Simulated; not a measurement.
Start of a relaxation of Al0.75Ga0.25N (wurtzite type, (10-10) cell of 16 atoms) strained to GaN (held in plane at the lattice of GaN; the alloy is one fixed pattern in a 16-atom cell, repeated, and so ordered):

```
CELL_PARAMETERS angstrom
      6.43626     0.00000     0.00000
      0.00000     5.24372     0.00000
      0.00000     0.00000     5.35406
ATOMIC_POSITIONS crystal
  Ga 0.00000 0.00000 0.00000
  Al 0.50000 0.00000 0.00000
  N  0.00000 0.37600 0.00000
  N  0.50000 0.37600 0.00000
  Al 0.25000 0.50000 0.16667
  Al 0.75000 0.50000 0.16667
  N  0.25000 0.87600 0.16667
  N  0.75000 0.87600 0.16667
  Al 0.25000 0.00000 0.50000
  Al 0.75000 0.00000 0.50000
  N  0.25000 0.37600 0.50000
  N  0.75000 0.37600 0.50000
  Al 0.00000 0.50000 0.66667
  Ga 0.50000 0.50000 0.66667
  N  0.00000 0.87600 0.66667
  N  0.50000 0.87600 0.66667
```

Level of theory: PBE (plane waves to 420 eV, PAW). Spin–orbit coupling is left out. Its k-point mesh 5×6×6, Fermi–Dirac width 0.01 eV.

Held fixed: cell quantities a, b, angles; free forces relaxed under 0.015 eV/Å.

What does it relax into, and how much energy is released?

The energy falls by 0.246 eV, and the end has space group Pmn2_1, which the start had and the run cannot lower.

```
CELL_PARAMETERS angstrom
      6.43626     0.00000     0.00000
      0.00000     5.24372     0.00000
      0.00000     0.00000     5.37732
ATOMIC_POSITIONS crystal
  Ga 0.00000 0.00055 0.00054
  Al 0.50000 0.00010 0.00282
  N  0.00000 0.38747 0.00185
  N  0.50000 0.37245 0.01277
  Al 0.24995 0.49989 0.16676
  Al 0.75005 0.49989 0.16676
  N  0.25625 0.87183 0.16717
  N  0.74375 0.87183 0.16717
  Al 0.25005 0.99989 0.49990
  Al 0.74995 0.99989 0.49990
  N  0.24375 0.37183 0.49950
  N  0.75625 0.37183 0.49950
  Al 0.00000 0.50010 0.66385
  Ga 0.50000 0.50055 0.66612
  N  0.00000 0.87245 0.65389
  N  0.50000 0.88747 0.66481
```
